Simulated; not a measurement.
Consider the following.

```xyz
2
Lattice="-0.0185 2.6653 2.6653 2.6653 -0.0185 2.6653 2.6653 2.6653 -0.0185" Properties=species:S:1:pos:R:3 pbc="T T T"
Zn    -0.0035    -0.0035    -0.0035
S      1.3315     1.3315     1.3315
```

Calculation: PBEsol with spin-orbit coupling, rigid bands (plane waves, PAW). Condition of this run: uniaxial stress along [111] of 1 GPa (compression positive) (the target of the relaxation). Geometry: cell and atoms relaxed with PBEsol, then loaded as said.

**Question.** Predict the electron conductivity mass (n e² τ/σ) of dilute electrons at 300 K, from the conductivity averaged over directions.

**Answer.** 0.180 mₑ. It is slightly heavier along the stress axis [111] than across it.

**Question.** What conductivity effective mass do dilute holes have at 300 K, averaged in the same way?

**Answer.** 0.73 mₑ. The average hides a strong anisotropy: holes are much lighter along [111] than across it.

**Question.** And the band gap?

**Answer.** 2.05 eV at this level; semilocal functionals usually fall short of the measured gap.

Rigid bands, one relaxation time for all states, no polarons.
